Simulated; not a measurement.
The parent structure is AgCl in the rock salt structure (space group Fm-3m, No. 225; a = 5.611 Å). Axes: x, y, z lie along the cube axes.

All numbers come from PBE, PAW, 420 eV (no spin-orbit coupling).

Before the change:

The valley order comes out as Γ 0.92 eV. The electron mass is 0.27 mₑ (at Γ).

One thing is altered: uniaxial strain ε_zz = −1.00 %, all other strain components held at zero; the atoms relax in the strained cell.

Question: Estimate the effect on the valley order.

Answer: The valley order (the lowest conduction-band minima on the path, energy above the VBM, named in the base's zone) becomes Γ 0.89 eV; X along [001] 2.38 eV (base: Γ 0.92 eV).

Question: How does this affect the electron mass?

Answer: The electron mass remains 0.27 mₑ (at Γ).

The levels and masses belong to the bands next to the band gap. Effective masses come from finite differences of ±0.01 Å⁻¹. Stability against distortions was not tested.
